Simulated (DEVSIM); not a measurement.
Device: Co/Ta2O5/SiO2/n-Si capacitor, at 400 K.

```tsv
layer (left to right)	material	thickness (nm)	Nd (cm⁻³)
1	Ta2O5	3.40	-
2	SiO2	1.30	-
3	Si	400	2.1e18
```

Metal gate on the left, work function 5 eV. Fixed charge at the semiconductor interface 0 cm⁻² (in units of +e); no interface traps.

The device is made up for the run: typed textbook-type constants, with dimensions and the other settings drawn at random. Values at 300 K; Nc and Nv go as T^1.5, mobilities as T to minus their exponent, the gap by Varshni's rule with the affinity fixed.

```
parameter         Ta2O5  SiO2        Si
----------------  -----  ----  --------
gap (eV)            4.4     9     1.124
affinity (eV)       3.3   0.9      4.05
permittivity         24   3.9      11.7
Nc (cm⁻³)             -     -   2.86e19
Nv (cm⁻³)             -     -    3.1e19
Varshni α (eV/K)      -     -  0.000473
Varshni β (K)         -     -       636
```

Simulated with DEVSIM: 1D Poisson equation in equilibrium, Boltzmann statistics, complete ionisation; no quantum confinement or tunnelling. Metal contacts follow the ideal Schottky-Mott rule: no Fermi-level pinning, no interface dipoles.

The Ta2O5 thickness was swept, all else fixed.

```tsv
Ta2O5 thickness (μm)	capacitance of the dielectric stack (μF/cm²)	minimum of the low-frequency capacitance (μF/cm²)	threshold voltage (band bending 2φF) (V)
0.0014	2.26	0.413	-0.39
0.0019	2.15	0.411	…
0.0024	2.04	0.408	-0.42
0.0029	1.95	0.401	-0.44
0.0034	1.86	0.397	-0.46
0.0041	1.76	0.392	-0.49
```

Task: Some entries are withheld; supply them.

Result: 
- 0.0019, threshold voltage (band bending 2φF) (V): -0.41
